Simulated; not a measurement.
Start from NbN in the rock salt structure (space group Fm-3m, No. 225; a = 4.422 Å; relaxed with 0.1 eV smearing). Axes: x, y, z lie along the cube axes.

Method: DFT with PBE, PAW potentials and a 420 eV plane-wave cutoff, no spin-orbit coupling.

A first run, uniaxial strain ε_yy = +1.13 %, gives secant values C11 ≈ 600 GPa and C12 ≈ 130 GPa from its stress. A second run applies biaxial strain −2.39 %, plane normal [001].

### Question
What does linear elasticity predict for −ε⊥/ε∥ in the second run, and what does the run give?

### Answer
Linear elasticity: 2 C12/C11 ≈ 0.43 with these rounded constants. The run gives 0.47. Much of this small difference comes from the rounding of C12, so it doesn't measure the nonlinear terms.

No symmetry-breaking start was tried, so stability is untested. All final runs are without spin polarisation.
